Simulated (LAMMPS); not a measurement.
Symmetric tilt boundaries about [1-10] in W (bcc) at 0 K, each the lowest of many starting structures.

Method: classical force field (static), pair style meam, file WL.meam (LAMMPS).

```
rotation (°)     energy   Σ  excess volume  plane
------------  ---------  --  -------------  -----
38.9          2.25 J/m²   9         0.31 Å  (114)
109           2.36 J/m²   3         0.22 Å  (111)
130           2.03 J/m²  11         0.19 Å  (332)
```

Caution (rows 38.9 and 109): the lowest energy was reached by only one start each, so a lower structure may have been missed.
